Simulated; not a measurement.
Base system: Zr in the hcp (Mg type) structure (space group P6_3/mmc, No. 194; a = 3.231 Å, c = 5.173 Å). Axes: x lies along a and z along c of the hexagonal cell.

Level of theory: PBE, no spin-orbit coupling.

Base values:

| Quantity | Value |
|---|---|
| Volume per atom | 23.39 Å³ |
| Band gap | zero |

Now apply this change: uniaxial stress, 5 GPa tension along x; all other stress components relax to zero.

How does this affect the volume per atom?

The volume per atom goes up by 0.13 Å³ (23.39 Å³ → 23.52 Å³).

Estimate the effect on the energy relative to the base.

The energy grows by 84 meV/atom.

What happens to the band gap?

The band gap stays zero.

Without a gap, meshes like the base's 17×17×9 leave anisotropic stresses uncertain by several tenths of a GPa, and small strain energies with them. Load acts through the strain it causes; cell and atoms are relaxed under it. Beyond what the load breaks, stability against distortions was not tested. The final runs are not spin-polarised. Under uniaxial stress, 5 GPa tension along x atoms moved by over 0.3 Å (layers or molecules slid or turned), so the response is not a plain elastic one. Under uniaxial stress, 5 GPa tension along x the cell changed shape so far that it is another structure.
